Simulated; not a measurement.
# What Si → Pd does to ZrSiO4

The parent structure is ZrSiO4 (space group I4_1/amd, No. 141; a = 6.678 Å, c = 6.024 Å).

Now apply this change: every Si is replaced by Pd, then cell and atoms are relaxed.

The values are results of Kohn–Sham DFT with the PBE functional, run with PAW and 420 eV plane waves, without spin-orbit coupling, earlier PAW set, not measurements. k-mesh 8×8×8 (Γ-centred); smearing 0.05 eV (Fermi–Dirac), for the changed cell.

The density grows by 1.09 g/cm³ (4.53 g/cm³ → 5.62 g/cm³) and the lattice parameter a grows by 0.173 bohr, from 12.619 bohr to 12.792 bohr. The c/a ratio grows by 0.095, from 0.902 to 0.997 and the space group is still I4_1/amd (No. 141). The shortest interatomic distance goes up by 0.554 bohr (3.097 bohr → 3.651 bohr) and the band gap changes from 4.61 eV to zero (an upper bound: an edge found on the path is not a true extremum; the base alone).

Final structure:

```
CELL_PARAMETERS angstrom
     -3.38462     3.38462     3.37423
      3.38462    -3.38462     3.37423
      3.38462     3.38462    -3.37423
ATOMIC_POSITIONS crystal
  O  0.09808 0.27666 0.82142
  O  0.65192 0.97334 0.67858
  O  0.29477 0.97334 0.32142
  O  0.45523 0.27666 0.17858
  O  0.72334 0.90192 0.17858
  O  0.02666 0.70523 0.67858
  O  0.02666 0.34808 0.32142
  O  0.72334 0.54477 0.82142
  Pd 0.50000 0.50000 0.00000
  Pd 0.25000 0.75000 0.50000
  Zr 0.75000 0.25000 0.50000
  Zr 0.00000 0.00000 0.00000
```

Stability against distortions was not tested. As relaxed here, ZrPdO4 is a hypothetical phase, not in the database extracts checked. No Hubbard U is applied, and correlation can decide whether such a compound is a metal. The final runs are not spin-polarised. A zero or small gap of ZrPdO4 can be the functional's error rather than a property of the material.
